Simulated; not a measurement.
**Response to strain in CaNi2**

The reference is CaNi₂ in the cubic Laves (MgCu2 type) structure (space group Fd-3m, No. 227; a = 7.0666 Å; non-magnetic; a cell from a computed database, its experimental status unchecked). Axes: x, y, z lie along the cube axes.

Strains are applied to the cell and any free atomic positions relax; under biaxial strain the out-of-plane vector relaxes too.

Calculations: Kohn–Sham DFT with the PBEsol functional, run with PAW and 420 eV plane waves, spin-orbit coupling left out.

Notes on the quantities. pressure: mean of the normal stresses, compression positive; energy relative to the base: free energy F.

| variant | pressure | energy relative to the base | shortest interatomic distance |
|---|---|---|---|
| base | 0.0 GPa | 0 meV/atom | 2.498 Å |
| biaxial strain −2.45 %, plane normal [001], relaxed out of plane | 2.8 GPa | +9.2 meV/atom | 2.437 Å |
| biaxial strain +0.94 %, plane normal [111], relaxed out of plane | -1.2 GPa | +1.5 meV/atom | 2.495 Å |
| uniaxial strain ε_xx = −2.04 % | 2.3 GPa | ? | ? |
| uniaxial strain ε_xx = +0.16 % | -0.2 GPa | 0.0 meV/atom | 2.498 Å |

Problem. What belongs in the blanks?

Solution. 
- uniaxial strain ε_xx = −2.04 %, energy relative to the base: +3.1 meV/atom
- uniaxial strain ε_xx = −2.04 %, shortest interatomic distance: 2.473 Å

Without a gap, meshes like the base's 12×12×12 leave anisotropic stresses uncertain by several tenths of a GPa, and small strain energies with them. No phonon test of stability was made. Starting moments died away, wholly or in part, for the base; another magnetic solution may exist. The final runs are not spin-polarised. CaNi2 has a high density of states at the Fermi level and may be magnetic at this level.
